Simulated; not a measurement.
## TeO3, stacking variants

The reference is TeO3 (space group C2/m, No. 12; a = 5.166 Å, b = 8.939 Å, c = 4.974 Å, α = γ = 90.00°, β = 109.62°; a cell from a computed database, its experimental status unchecked; layered, stacked along the Cartesian z axis).

Each row names the starting stacking, which is then fully relaxed. In table order the cells end in C2/m, Cmce, R-3, P6_3/mcm, P-31c and P-31m. In the Cmce one the layers slid off the named shift, to half a short in-plane vector. Here a/√3 is a third of the long diagonal of a hexagonal layer's cell, and shifts in brackets are in units of the in-plane vectors.

The values are results of r2SCAN+rVV10/PAW, no spin-orbit coupling, not measurements.

Notes on the quantities. gap character: in this cell's own zone, which can be folded; energy relative to the base: σ→0.

```tsv
change	gap character	volume per atom	energy relative to the base	band gap
base	indirect, k = (3/8, 3/8, 0.286) in the run's primitive reciprocal basis → Γ	13.52 Å³	0 meV/atom	2.83 eV
two layers a cell, second turned by 180° and shifted by a/√3 one way, start C222_1	indirect, C₀ → Γ	14.00 Å³	+9 meV/atom	2.84 eV
one layer a cell, next layer shifted by a/√3 one way, start P-1	indirect, k = (1/3, -0.125, 0.143) in the run's primitive reciprocal basis → Γ	13.74 Å³	+5 meV/atom	2.96 eV
two layers a cell, second turned by 180° and not shifted, start Cmcm	indirect, K → Γ	15.09 Å³	+21 meV/atom	2.94 eV
two layers a cell, second shifted by a/√3 one way, start C2/c	indirect, k = (1/4, 3/8, -1/2) in the run's primitive reciprocal basis → Γ	13.74 Å³	+5 meV/atom	2.97 eV
one layer a cell, next layer not shifted, start C2/m	indirect, k = (1/4, 3/8, 0.286) in the run's primitive reciprocal basis → Γ	14.18 Å³	+12 meV/atom	2.94 eV
```

Spin-orbit coupling, missing from the scalar runs, can matter with Te. Stability against distortions was not tested. Labels are those of the standard path for the cell's own space group.
